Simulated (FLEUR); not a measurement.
FLEUR run on Mg in the double-hcp stacking (ABAC, P6_3/mmc, 4 atoms in the cell), not the ordinary hcp phase of the same space group: self-consistent single point.

Method of the run: PBE, all-electron FLAPW (FLEUR), scalar-relativistic valence in FLEUR.

The change in words: lattice scaled by 0.98. Reference geometry:
```
Mg
1.0
    3.22353     0.00000     0.00000
   -1.61176     2.79166     0.00000
    0.00000     0.00000    10.47055
Mg
4
Cartesian
  0.00000   0.00000   0.00000
  0.00000   0.00000   5.23527
  0.00000   1.86111   2.61764
  1.61177   0.93055   7.85291
```

Reference input (self-consistent single point, DFT, PBE, all-electron FLAPW (FLEUR), scalar-relativistic valence): Kmax = 3.8 1/bohr; GmaxXC = 13.3 1/bohr; xcFunctional = pbe; jspins = 1; l_soc = F; mode = gauss; fermiSmearingEnergy = 0.00367493 Htr; mesh (inpgen div1-3) = 8 8 3; inpgen gamma flag = true; Gmax = 13.3 1/bohr; numbands = 0; maxIterBroyd = 40. This run's input differs from it in these lines:

```diff
@@ -3,5 +3,5 @@
 &input film=f /
-6.0915869606 0.0000004734 0.0000000000
--3.0457938903 5.2754688205 0.0000000000
-0.0000000000 0.0000000000 19.7864662050
+5.9697549991 0.0000008132 0.0000000000
+-2.9848782038 5.1699590770 0.0000000000
+0.0000000000 0.0000000000 19.3907367675
 1.0
@@ -45,5 +45,5 @@
          <bravaisMatrix>
-            <row-1>    6.0915869605999999     0.0000004734000000     0.0000000000000000</row-1>
-            <row-2>   -3.0457938903000001     5.2754688205000004     0.0000000000000000</row-2>
-            <row-3>    0.0000000000000000     0.0000000000000000    19.7864662050000000</row-3>
+            <row-1>    5.9697549991000001     0.0000008132000000     0.0000000000000000</row-1>
+            <row-2>   -2.9848782038000001     5.1699590769999997     0.0000000000000000</row-2>
+            <row-3>    0.0000000000000000     0.0000000000000000    19.3907367675000017</row-3>
          </bravaisMatrix>
```

Output, abridged:

```
 Iteration:     1   Distance:       2.63403480 me/bohr^3
 Iteration:     2   Distance:       2.50175710 me/bohr^3
 Iteration:     3   Distance:       0.51636249 me/bohr^3
 Iteration:     4   Distance:       0.16038582 me/bohr^3
 Iteration:     5   Distance:       0.06576421 me/bohr^3
   [... 2 lines left out ...]
 Iteration:     8   Distance:       0.00357688 me/bohr^3
 Iteration:     9   Distance:       0.00010219 me/bohr^3
 Iteration:    10   Distance:       0.00009109 me/bohr^3
 Iteration:    11   Distance:       0.00000868 me/bohr^3
 Run finished successfully
 Stop message:
   Structural relaxation: Done

[file out, last iteration]
             iter=     12
[...]
          total density-effective poten   -1.2256087311E+03
          total charge density-energy d   -6.5813745263E+01
 Updated energy parameters for spin:           1
[...]
 fermi energy and band-weighting factors:

[...]
FERMIE:
          first approx. to ef    (T=0)  :   0.143665 htr   (energy of the highest occ. eigenvalue)
          number of occ. states  (T=0)  :        403
          first approx. to seigv (T=0)  : -55.146622 htr
          sum of weights of occ. states :  20.067708
          sum of semicore charge        :   0.000000 e
          fermi energy=   0.14343 har   work function=  -3.90306 ev
          number of valence electrons=  40.00000
     band-weighting factor for spin=    1
   [... lines left out ...]
          total moment                 =     0.00000
 Direct bandgap for spin            1 :    2.2069435036483731E-002  Htr
 ---->    free energy=                      -801.3399492629 htr
   [... lines left out ...]
      extrapolation for T->0
 ---->    total electron energy=            -801.3399492629 htr
 ***** TOTAL FORCES ON ATOMS *****
 TOTAL FORCE FOR ATOM TYPE=  1  X=  0.000   Y=  0.000   Z=  0.000
                       FX_TOT= 0.000000 FY_TOT= 0.000000 FZ_TOT= 0.000000
 TOTAL FORCE FOR ATOM TYPE=  2  X=  2.985   Y= -1.723   Z=  4.848
                       FX_TOT= 0.000000 FY_TOT= 0.000000 FZ_TOT= 0.000000
 Structural relaxation: Done
```

The run converged in 11 iterations. FLEUR gives forces in its relaxation mode, with a further iteration, so its stop message speaks of a relaxation. Against the reference run the total energy rises by 2.7 meV/atom on the 8 × 8 × 3 mesh. So small a difference in a metal can be changed noticeably by a denser mesh, which was not tried here.

The starting cell comes from a database of computed structures (which also holds hypothetical and non-ambient phases and stackings), without a prior relaxation at this level. Its lattice was rescaled by a random factor within 2.5 % of one. For this run, on top of that: lattice scaled by 0.98. Values depend on the basis (sphere radii, cutoffs, local orbitals), which need not be converged. The log's line on a gap gives a spacing of levels on this mesh, which the program prints for metals too. Its "work function" is only the Fermi energy with the sign reversed, since a bulk cell has no surface.

Cost on one core of a shared machine: roughly 80 s.
